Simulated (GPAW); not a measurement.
Worked example: self-consistent single point of Te2Mo (P6_3/mmc, 6 atoms in the cell) in GPAW.

Method of the run: PBE, GPAW PAW datasets PBE (gpaw-data 1.0.1) (plane waves; GPAW).

The change in words: lattice scaled by 0.98. Reference geometry:
```xyz
6
Lattice="3.5011 0.0000 0.0000 -1.7506 3.0321 0.0000 0.0000 0.0000 14.3827" Properties=species:S:1:pos:R:3 pbc="T T T"
Te     0.0000     2.0214     9.0297
Te     1.7506     1.0107     5.3529
Te     1.7506     1.0107     1.8384
Te     0.0000     2.0214    12.5443
Mo     0.0000     2.0214     3.5957
Mo     1.7506     1.0107    10.7870
```

Reference input (self-consistent single point, DFT PBE, plane waves, GPAW PAW datasets PBE (gpaw-data 1.0.1)): mode = pw; ecut = 550 eV; xc = PBE; kpts = 6 6 2; mesh shift (steps) = 0 0 0; occupations.name = fermi-dirac; occupations.width = 0 eV; nbands = -4; convergence.density = 1e-05 e/electron; convergence.bands = -2; symmetry.symmorphic = false; symmetry.tolerance = 0.0005. This run's input differs from it in these lines:

```diff
@@ -5,5 +5,5 @@
 atoms = Atoms(['Te', 'Te', 'Te', 'Te', 'Mo', 'Mo'],
-              cell=[[3.501112, 0.000000, 0.000000],
-                    [-1.750556, 3.032051, 0.000000],
-                    [0.000000, 0.000000, 14.382655]],
+              cell=[[3.431090, 0.000000, 0.000000],
+                    [-1.715545, 2.971410, 0.000000],
+                    [0.000000, 0.000000, 14.095002]],
               scaled_positions=[[0.333333, 0.666667, 0.627820],
```

Output (repeated stretches shortened):

```
     iter     time        total  log10-change:
                         energy   eigst   dens
iter:   1 --:--:--   -37.416744   +0.50
iter:   2 --:--:--   -37.327517   -0.49  -1.20
iter:   3 --:--:--   -36.812285   -1.13  -1.21
iter:   4 --:--:--   -36.463156   -1.01  -1.29
iter:   5 --:--:--   -36.580608   -1.26  -1.50
iter:   6 --:--:--   -36.502649   -1.65  -1.66
iter:   7 --:--:--   -36.414974   -1.70  -1.81
iter:   8 --:--:--   -36.370892   -2.11  -2.09
iter:   9 --:--:--   -36.372503   -3.06  -2.55
iter:  10 --:--:--   -36.372439c  -3.85  -2.66
iter:  11 --:--:--   -36.372459c  -3.13  -2.91
iter:  12 --:--:--   -36.372075c  -4.32  -3.11
iter:  13 --:--:--   -36.372581c  -4.17  -3.18
iter:  14 --:--:--   -36.372799c  -4.21  -3.01
   [... 19 lines left out ...]
iter:  34 --:--:--   -36.371745c  -7.25  -4.56
iter:  35 --:--:--   -36.371745c  -7.31  -4.67
iter:  36 --:--:--   -36.371745c  -7.34  -4.68
iter:  37 --:--:--   -36.371745c  -6.88  -4.70
iter:  38 --:--:--   -36.371745c  -7.21  -5.24c
iter:  39 --:--:--   -36.371745c  -7.32  -5.31c
iter:  40 --:--:--   -36.371745c  -7.29  -5.21c
iter:  41 --:--:--   -36.371745c  -7.51c -5.10c
Converged after 41 iterations.

Dipole moment: (0.000000, -0.000000, 0.000000) |e|*Ang

Energy contributions relative to reference atoms: (reference = -959430.878998)

Kinetic:        +64.231649
Potential:      -62.849937
External:        +0.000000
XC:             -37.450656
Entropy (-ST):   +0.000000
Local:           -0.302801
SIC:             +0.000000
--------------------------
Free energy:    -36.371745
Extrapolated:   -36.371745

Showing only first 2 kpts
 Kpt  Band  Eigenvalues  Occupancy
  0    24      8.07642    2.00000
  0    25      8.60215    2.00000
  0    26     11.96445    0.00000
  0    27     11.96449    0.00000

  1    24      8.46392    2.00000
  1    25      8.46392    2.00000
  1    26     11.99597    0.00000
  1    27     11.99597    0.00000

Fermi level: 9.09853

Gap: 0.993 eV
Transition (v -> c):
   [... lines left out ...]
Direct gap: 1.126 eV
   [... lines left out ...]
  0 Te    0.00000    0.00000   -2.00261
  1 Te   -0.00000   -0.00000    2.00261
  2 Te   -0.00000    0.00000   -2.00261
  3 Te   -0.00000    0.00000    2.00261
  4 Mo   -0.00000   -0.00000    0.00000
  5 Mo   -0.00000    0.00000    0.00000

Stress tensor:
    -0.074729     0.000000     0.000000
     0.000000    -0.074729     0.000000
     0.000000     0.000000    -0.102869
Stress (GPa, Voigt): [-11.9729 -11.9729 -16.4814   0.       0.       0.    ]
```

The run converged in 41 iterations. GPAW prints stress with tension positive. Against the reference run the free energy goes up by 88.1 meV/atom, the pressure goes from 5.70 to 13.48 GPa, the largest force goes from 0.938 to 2.003 eV/Å and the gap on the mesh goes from 0.963 to 0.993 eV.

The starting cell comes from a database of computed structures (which also holds hypothetical and non-ambient phases and stackings), without a prior relaxation at this level. Its lattice was rescaled by a random factor within 2.5 % of one. For this run, on top of that: lattice scaled by 0.98. Spin-orbit coupling is off. With a pressure of about 13 GPa the cell is away from its equilibrium volume at this level. Forces in this geometry exceed 1 eV/Å.
